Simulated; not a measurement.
```yaml
crystal:
  lattice:
    - [1.48975, -4.18419, -4.86139]
    - [5.06821, 1.38682, 5.06760]
    - [-4.84242, -4.14496, 1.45784]
  atoms:
    - { symbol: Ru, position: [0.88302, 0.31504, 0.89141] }
    - { symbol: Ru, position: [0.92613, 0.06060, 0.43152] }
    - { symbol: Mo, position: [0.44298, 0.07291, 0.92534] }
    - { symbol: Mo, position: [0.51958, 0.05597, 0.50466] }
    - { symbol: Ru, position: [0.76481, 0.56197, 0.75951] }
    - { symbol: Ru, position: [0.80453, 0.31337, 0.30024] }
    - { symbol: Mo, position: [0.29720, 0.30520, 0.80541] }
    - { symbol: Mo, position: [0.39732, 0.32021, 0.38480] }
    - { symbol: Ru, position: [0.64354, 0.81218, 0.62711] }
    - { symbol: Ru, position: [0.67411, 0.56546, 0.17751] }
    - { symbol: Mo, position: [0.99641, 0.06191, 0.01116] }
    - { symbol: Mo, position: [0.16690, 0.55686, 0.66566] }
    - { symbol: Ru, position: [0.25817, 0.56374, 0.26512] }
    - { symbol: Mo, position: [0.55957, 0.81366, 0.04716] }
    - { symbol: Ru, position: [0.04921, 0.81441, 0.55497] }
    - { symbol: Mo, position: [0.11651, 0.80651, 0.14841] }
```

These are PBE (plane waves to 420 eV, PAW) values and carry that method's errors. Scalar-relativistic, without spin–orbit coupling; the runs are not spin-polarised. Its k-point mesh 5×6×5, Fermi–Dirac width 0.05 eV.

**Question.** Give the composition and order of this alloy cell, and its volume and bond lengths.

**Answer.** A 16-atom cell of (Mo,Ru) started in the body-centred cubic structure, site fractions Mo 0.500, Ru 0.500, short-range order 0.00 among the nearest mixed sites of the first mixed sublattice (0 is random, a negative value favours unlike neighbours), space group P1 at the end, its cell sheared by up to 5° against the end member's.
- volume per atom = 14.84 Å³
- Mo–Ru bonds (within 1.22 times the sum of covalent radii) = 2.741 Å on average, from 2.641 to 2.856 (50)
- Ru–Ru bonds (within 1.22 times the sum of covalent radii) = 2.742 Å on average, from 2.658 to 2.794 (23)
- Mo–Mo bonds (within 1.22 times the sum of covalent radii) = 2.817 Å on average, from 2.639 to 2.971 (23)
- check of the structure type = not passed: over a tenth of the atoms count other neighbours than the ideal type within 1.2 times their shortest bond (scaled by covalent radii), so no mixing enthalpy is given
